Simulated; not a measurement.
# rock-salt MgO (0 0 1) on beta Ga2O3 (1 0 0) (film strained to the substrate, faces as cut)

A periodic stack without vacuum, rock-salt MgO (0 0 1) on beta Ga2O3 (1 0 0) (film strained to the substrate, faces as cut): substrate slab O20Ga12, film Mg12O12, surface cells [[0, 1], [-1, 0]] and [[-2, 0], [-1, -1]], film strained by -2.3 and +2.5 %, faces O/O and MgO/MgO as cut (the two O faces leave the substrate slab richer in oxygen than Ga2O3).

The start was prepared with a machine-learned potential, and the result is one local minimum of a relaxation without spin polarisation, with the in-plane cell held and forces under 0.04 eV/Å. The spin-polarised state is lower in energy and was not relaxed, so its own geometry may differ; the film can end far from its bulk form.

All values below come from PBE (plane waves to 420 eV, PAW). Spin–orbit coupling is left out; PBE gaps are too small against experiment. Its k-point mesh 4×7×1, Fermi–Dirac width 0.05 eV.

```
Quantity                                                                                                   Value
-------------------------------------------------------------------------------  -------------------------------
interface area                                                                                           18.1 Å²
period                                                                                                   33.01 Å
gaps between the outermost planes at the two interfaces                                          2.00 and 1.52 Å
Mg–O contacts across the interfaces within 1.22 times the sum of covalent radii                   6, mean 2.13 Å
spin-polarised check at this geometry                                            keeps a moment, energy -0.62 eV
```

```xyz
56
Lattice="5.8761 0.0024 0.1195 0.0002 3.0829 -0.0949 0.6642 -2.0250 33.1127" Properties=species:S:1:pos:R:3 pbc="T T T"
O      3.0571    -0.3756     1.0503
O      4.3335     1.3638     7.1959
Ga     0.0995     1.1990     2.1499
Ga     1.4788    -0.2142     6.0334
Ga     2.9448    -0.3110     2.9748
Ga     4.4994     1.3025     5.2308
O      1.7101     1.2341     3.0739
O      5.7338    -0.2398     5.2468
O      4.3422     1.2376     3.2126
O      3.1016    -0.2461     5.0681
O      1.4992     1.3597     7.0342
O      5.9693    -0.3718     1.2811
Ga     4.3595    -0.1457     8.2808
Ga    -0.1303     1.5182    12.0126
Ga     1.3154     1.4211     8.9945
Ga     2.9105    -0.0491    11.2891
O      0.0961    -0.1192     9.0821
O      4.1333     1.4914    11.2076
O      2.7366    -0.1131     9.2577
O      1.4902     1.4854    11.0285
O     -0.1018     0.0089    13.0999
O      1.0506     1.7442    19.1654
Ga     2.7428     1.5860    14.2432
Ga     4.1629     0.1708    18.2295
Ga     5.5853     0.0733    15.1896
Ga     1.2962     1.6833    17.2876
O      4.3641     1.6146    15.1423
O      2.5503     0.1403    17.2711
O      1.1346     1.6189    15.2306
O     -0.1307     0.1341    17.0652
O      4.1844     1.7440    19.2132
O      2.7211     0.0123    13.2461
Mg     5.4644     0.3403    23.6121
Mg     2.5176     0.3386    23.5404
Mg     1.0989    -1.2749    21.2583
Mg     4.0464    -1.2725    21.3534
Mg     5.3705     0.4737    27.8989
Mg     2.4278     0.4726    27.8413
Mg     1.0079    -1.1362    25.7184
Mg     3.9431    -1.1350    25.7777
Mg     5.2851     0.6242    32.5835
Mg     2.2977     0.6227    32.5046
Mg     0.9140    -1.0000    30.0561
Mg     3.8557    -1.0009    30.0712
O      1.0544    -1.2011    23.6272
O      3.9869    -1.2005    23.6805
O      5.5006     0.2769    21.5827
O      2.5724     0.2746    21.4929
O      0.9618    -1.0698    27.8463
O      3.8990    -1.0688    27.9001
O      5.4134     0.4075    25.7743
O      2.4754     0.4063    25.7149
O      0.8826    -0.9315    32.0694
O      3.8247    -0.9331    32.1204
O      5.3183     0.5396    29.9846
O      2.3953     0.5386    29.9308
```
